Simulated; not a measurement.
Data:

```yaml
crystal:
  lattice:
    - [0.02110, 2.45292, 2.45292]
    - [2.45292, 0.02110, 2.45292]
    - [2.47401, 2.47401, 0.00000]
  atoms:
    - { symbol: Y, position: [0.00000, 0.00000, 0.00000] }
    - { symbol: N, position: [0.50000, 0.50000, 0.50000] }
```

No spin polarisation.

Method: PBE, PAW, 420 eV (scalar-relativistic without spin-orbit coupling). k-mesh 12×12×12 (Γ-centred); smearing 0.05 eV (Fermi–Dirac).

Problem. Predict the smallest direct gap, pressure, gap character and space group.

Solution. 
- Smallest direct gap: 0.56 eV
- Pressure (mean of the normal stresses, compression positive): 0.00 GPa
- Gap character: indirect, Γ → X
- Space group: Immm (No. 71)

The cells carry an imposed strain or load. Stability against distortions was not tested. The cell was made from YN in the rock salt structure (space group Fm-3m, No. 225) by this change: tensor shear ε_xy = +0.86 %. A zero or small gap of YN can be the functional's error rather than a property of the material.
